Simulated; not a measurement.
BAs, response to strain

Take BAs in the zinc blende structure (space group F-43m, No. 216; a = 4.809 Å) as the base. Axes: x, y, z lie along the cube axes.

Strains are applied to the cell and any free atomic positions relax; under biaxial strain the out-of-plane vector relaxes too.

Method: PBE (plane waves to 420 eV, PAW, no spin-orbit coupling).

Candidates:
(a) biaxial strain −1.00 %, plane normal [001], relaxed out of plane
(b) biaxial strain +1.00 %, plane normal [001], relaxed out of plane
(c) biaxial strain −2.00 %, plane normal [001], relaxed out of plane
(d) biaxial strain +2.00 %, plane normal [001], relaxed out of plane
(e) biaxial strain +2.50 %, plane normal [001], relaxed out of plane

Before the change:

| Property | Value |
|---|---|
| Band gap | 1.21 eV |

Question: Order them by band gap, lowest first.

Answer: (e) biaxial strain +2.50 %, plane normal [001], relaxed out of plane (0.72 eV), (d) biaxial strain +2.00 %, plane normal [001], relaxed out of plane (0.82 eV), (c) biaxial strain −2.00 %, plane normal [001], relaxed out of plane (0.95 eV), (b) biaxial strain +1.00 %, plane normal [001], relaxed out of plane (1.01 eV), (a) biaxial strain −1.00 %, plane normal [001], relaxed out of plane (1.08 eV)

Whether these cells are dynamically stable was not tested.

The program is an electronic-structure code.
